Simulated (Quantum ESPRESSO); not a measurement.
Refining one setting for KNbO₃ (P4mm, 5 atoms in the cell)

```xyz
5
Lattice="3.9960 0.0000 0.0000 0.0000 3.9960 0.0000 0.0000 0.0000 4.0630" Properties=species:S:1:pos:R:3 pbc="T T T"
Nb     1.9980     1.9980     2.0315
O      1.9980     1.9980     0.1788
K      0.0000     0.0000     0.0731
O      1.9980     0.0000     2.1940
O      0.0000     1.9980     2.1940
```

Computed with PBE, GBRV 1.5 ultrasoft (PBE) pseudopotentials (plane waves; Quantum ESPRESSO).

The starting cell comes from a database of published, mostly measured structures (it also holds non-ambient and calculated ones), without a prior relaxation at this level.

Held fixed: ecutwfc = 40 Ry; ecutrho = 320 Ry; occupations = smearing; smearing = fermi-dirac; degauss = 0.0073499 Ry; potentials = {Nb: nb_pbe_v1.uspp.F.UPF, O: o_pbe_v1.2.uspp.F.UPF, K: k_pbe_v1.4.uspp.F.UPF}; K_POINTS = automatic 8 8 8 0 0 0; mixing_beta = 0.4.

ΔF is the free energy per atom less that of the last row (7.3e-14 Ry).

```
conv_thr    ΔF (meV/atom)  pressure (GPa)  largest force (eV/Å)  gap on the mesh (eV)  iterations
----------  -------------  --------------  --------------------  --------------------  ----------
0.0073 Ry             3.7            7.39                 0.279                 1.603           4
0.00073 Ry           0.30            6.62                 0.234                 1.591           6
7.3e-05 Ry           0.03            2.08                 0.194                 1.594           7
7.3e-06 Ry           0.00            2.73                 0.186                 1.591           8
7.3e-07 Ry           0.00            2.81                 0.193                 1.591          10
7.3e-08 Ry           0.00            2.81                 0.193                 1.591          10
7.3e-10 Ry           0.00            2.82                 0.192                 1.591          12
1e-11 Ry             0.00            2.82                 0.192                 1.591          16
7.3e-12 Ry           0.00            2.82                 0.192                 1.591          16
7.3e-14 Ry           0.00            2.82                 0.192                 1.591          18
```

Gap on the mesh within 0.01 eV of the last row: from conv_thr = 0.00073 Ry on; the one before it is off by 0.012 eV. The value it settles on is 1.591 eV at this level of theory and with the other settings as held.

Pressure within 0.05 GPa of the last row: from conv_thr = 7.3e-07 Ry on; the one before it is off by 0.084 GPa. The value it settles on is 2.82 GPa at this level of theory and with the other settings as held.

Gaps are taken between levels on the mesh.
